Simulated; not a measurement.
What uniaxial strain ε_xx = +0.60 % does to GaN

Take GaN in the wurtzite structure (space group P6_3mc, No. 186; a = 3.2184 Å, c = 5.2432 Å) as the base. Axes: x lies along a and z along c of the hexagonal cell.

One thing is altered: the cell is stretched by 0.60 % along x with no lateral relaxation; the atoms relax in the strained cell.

All numbers come from Kohn–Sham DFT with the PBE functional, run with PAW and 420 eV plane waves, no spin-orbit coupling. k-mesh 12×12×6 (Γ-centred); smearing 0.05 eV (Fermi–Dirac).

The volume per atom rises by 0.07 Å³, from 11.76 Å³ to 11.83 Å³ and the space group changes from P6_3mc (No. 186) to Cmc2_1 (No. 36). The shortest interatomic distance increases by 0.006 bohr, from 3.718 bohr to 3.724 bohr and the energy increases by 0.4 meV/atom. The pressure (mean of the normal stresses, compression positive) goes from zero to -1.01 GPa and the band gap shrinks by 0.05 eV (1.71 eV → 1.66 eV). The gap character is still direct at Γ and the electron mass becomes 0.14 mₑ along z, 0.16 mₑ across (at Γ) (base: 0.14 mₑ along c, 0.16 mₑ across (at Γ)). The hole mass comes out as 0.16 mₑ along y, 2.2 mₑ across (at Γ) and the valence-band top at Γ (three highest levels, from the VBM) goes from 0.00, 0.00, -0.04 eV to 0.00, -0.03, -0.04 eV. The stress (xx, yy, zz, yz, xz, xy; compression positive) comes out as (-1.90, -0.67, -0.47, 0.00, 0.00, 0.00) GPa.

Cost of the whole job for the changed cell (relaxation, final SCF and bands): roughly 40 core-seconds.

Effective masses come from finite differences of ±0.01 Å⁻¹. Whether these cells are dynamically stable was not tested. k-point labels follow each cell's own Brillouin zone.
